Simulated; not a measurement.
```
CELL_PARAMETERS angstrom
      3.54496     0.00000     0.00000
     -1.77248     3.07003     0.00000
      0.00000     0.00000    32.51635
ATOMIC_POSITIONS crystal
  Ga 0.33333 0.66667 0.99518
  N  0.33333 0.66667 0.05571
  Ga 0.66667 0.33333 0.07207
  N  0.66667 0.33333 0.13270
  Ga 0.33333 0.66667 0.14916
  N  0.33333 0.66667 0.20978
  Ga 0.66667 0.33333 0.22623
  N  0.66667 0.33333 0.28687
  Ga 0.33333 0.66667 0.30331
  N  0.33333 0.66667 0.36393
  Ga 0.66667 0.33333 0.38035
  N  0.66667 0.33333 0.44062
  In 0.33333 0.66667 0.46235
  N  0.33333 0.66667 0.52976
  In 0.66667 0.33333 0.55203
  N  0.66667 0.33333 0.61939
  In 0.33333 0.66667 0.64166
  N  0.33333 0.66667 0.70900
  In 0.66667 0.33333 0.73129
  N  0.66667 0.33333 0.79862
  In 0.33333 0.66667 0.82090
  N  0.33333 0.66667 0.88824
  In 0.66667 0.33333 0.91059
  N  0.66667 0.33333 0.97857
```

These are PBE (plane waves to 420 eV, PAW) values and carry that method's errors. Scalar-relativistic, without spin–orbit coupling; PBE gaps are too small against experiment. Its k-point mesh 12×12×1, Fermi–Dirac width 0.01 eV.

Question: This cell holds two materials in layers. Name them, and give its gap.

Answer: A (0001) superlattice of 6 layers of GaN and 6 of InN (both in the wurtzite type), in-plane lattice that of InN strained by -1 %; the cell holds Ga6N12In6.
| Quantity | Result |
|---|---|
| strain of bulk GaN held on this lattice, in plane and along the normal | +10.16 %, then -4.54 % |
| strain of bulk InN held on this lattice, in plane and along the normal | -1.00 %, then +0.73 % |
| PBE gap of the superlattice over the mesh and listed points off it | under 0.05 eV, a closing that PBE's small gaps can cause |
| slope of the mean potential energy in GaN | +1.3 MV/cm × e |
| slope of the mean potential energy in InN | -0.7 MV/cm × e |
